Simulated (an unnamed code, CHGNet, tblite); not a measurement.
## Antifluorite Na2S, formation enthalpy

Reference value: -1.26 eV/atom (measured, 298 K, not corrected to a static lattice; as tabulated in Zhang et al. (2018), doi:10.1038/s41524-018-0065-z).

### Question
Which of these levels comes closest to the reference?
A. PBE (unnamed code)
B. GFN1-xTB (tblite)
C. GFN2-xTB (tblite)
D. CHGNet-r²SCAN

### Answer
D, CHGNet-r²SCAN

```json
[
 {"level (code)": "GFN1-xTB (tblite)", "value (eV/atom)": "-0.888 ± 0.1", "difference (eV/atom)": "+0.372"},
 {"level (code)": "GFN2-xTB (tblite)", "value (eV/atom)": "-0.612 ± 0.1", "difference (eV/atom)": "+0.648"},
 {"level (code)": "CHGNet-r²SCAN", "value (eV/atom)": "-1.262", "difference (eV/atom)": "-0.002"},
 {"level (code)": "PBE (unnamed code)", "value (eV/atom)": "-1.084", "difference (eV/atom)": "+0.176"}
]
```

Of the ranked levels CHGNet-r²SCAN (-0.002 eV/atom) comes nearest. Among them GFN2-xTB (+0.648 eV/atom) misses by most. Of the ranked levels only CHGNet-r²SCAN lands within 0.1 eV/atom.

The measured value isn't corrected to a static lattice, so vibrations enter the comparison.  A ± on a computed value is a rough bar: it holds the change against a smaller supercell for the metal Na. GFN1-xTB, GFN2-xTB: the method was fitted mainly to molecules. GFN1-xTB, GFN2-xTB: the run uses a supercell at the zone centre in place of a k mesh, and the relaxed reference cell of Na lies far from the element's real one (under GFN1-xTB that of S does too), so part of the miss may come from the elements. Each level is taken at its own relaxed cell. The unnamed code's density-functional and Hartree–Fock values are scalar-relativistic unless marked +SOC, with PAW data made under PBE.

Machine-learned potentials (CHGNet-r²SCAN) are trained on DFT data: a solid inside that data is no test of them.

Differences are worked out from the printed values.
